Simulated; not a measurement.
Base system: BN in the zinc blende structure (space group F-43m, No. 216).

```xyz
2
Lattice="0.0000 1.8120 1.8120 1.8120 0.0000 1.8120 1.8120 1.8120 0.0000" Properties=species:S:1:pos:R:3 pbc="T T T"
N      2.7181     2.7181     2.7181
B      0.0000     0.0000     0.0000
```

Cartesian axes are those of the cell as printed.

Calculations: PBE, scalar-relativistic without spin-orbit coupling, earlier PAW set.

Before the change:

* **Valence-band top at Γ**: 0.00, 0.00, 0.00 eV
* **Electron mass**: 0.30, 0.30, 0.91 mₑ (at X)
* **Valley order**: X along ⟨100⟩ 4.46 eV

Modification: the cell is compressed by 2.55 % along y with no lateral relaxation; the atoms relax in the strained cell.

Predict the new valence-band top at Γ, stress, electron mass and valley order.

The valence-band top at Γ (three highest levels, from the VBM) changes from 0.00, 0.00, 0.00 eV to 0.00, -0.25, -0.25 eV; the stress (xx, yy, zz, yz, xz, xy; compression positive) amounts to (4.84, 20.41, 4.84, 0.00, 0.00, 0.00) GPa; the electron mass (principal values) goes from 0.30, 0.30, 0.91 mₑ (at X) to 0.30, 0.30, 0.86 mₑ (at X); the valley order (the lowest conduction-band minima on the path, energy above the VBM, named in the base's zone) goes from X along ⟨100⟩ 4.46 eV to X along [010] 4.02 eV; X along [001] 4.48 eV.

The levels and masses belong to the bands next to the band gap. Effective masses come from finite differences of ±0.01 Å⁻¹. Whether these cells are dynamically stable was not tested.
